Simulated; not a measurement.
```yaml
crystal:
  lattice:
    - [14.50000, 0.00000, 0.00000]
    - [0.00000, 14.50000, 0.00000]
    - [0.00000, 0.00000, 6.59299]
  atoms:
    - { symbol: Pb, position: [0.40295, 0.40295, 0.00000] }
    - { symbol: Te, position: [0.38763, 0.38763, 0.50000] }
    - { symbol: Te, position: [0.38763, 0.61237, 0.00000] }
    - { symbol: Pb, position: [0.40295, 0.59705, 0.50000] }
    - { symbol: Te, position: [0.61237, 0.38763, 0.00000] }
    - { symbol: Pb, position: [0.59705, 0.40295, 0.50000] }
    - { symbol: Pb, position: [0.59705, 0.59705, 0.00000] }
    - { symbol: Te, position: [0.61237, 0.61237, 0.50000] }
```

Levels: PBE (plane waves to 420 eV, PAW); PBE with spin-orbit coupling; r2SCAN (plane waves to 500 eV, PAW); HSE06. Unmarked values and the geometry are of the first. Mesh 1×1×6. No spin polarisation. Isolated but for its images some 11 Å away. An idealised model, cut from the bulk lattice. It keeps the symmetry and period of its start, so it need not be a minimum against all distortions. Values not marked SOC lack spin–orbit coupling. On relaxing, bonds broke or formed, so the name tells the start alone. HSE06 ran on a 1×1×3 mesh and at PBE's edge points. Buckling under compression is shut out by symmetry and the short period.

Problem. Give the properties of this body.

Solution. 
```
Quantity                                                                             Result
---------------------------------------------------------  --------------------------------
largest distance between nuclei across the axis                                      4.61 Å
PBE gap                                                    1.63 eV, direct at the zone edge
electron mass along the axis (PBE)                                                 0.073 mₑ
hole mass along the axis (PBE)                                                     0.084 mₑ
valence and conduction edges under the vacuum level (PBE)                  4.62 and 3.00 eV
PBE+SOC gap at this geometry                                                        0.97 eV
r2SCAN gap at this geometry                                                         1.92 eV
HSE06 gap at this geometry                                                          2.11 eV
axial stiffness dF/dε                                                                 39 nN
```
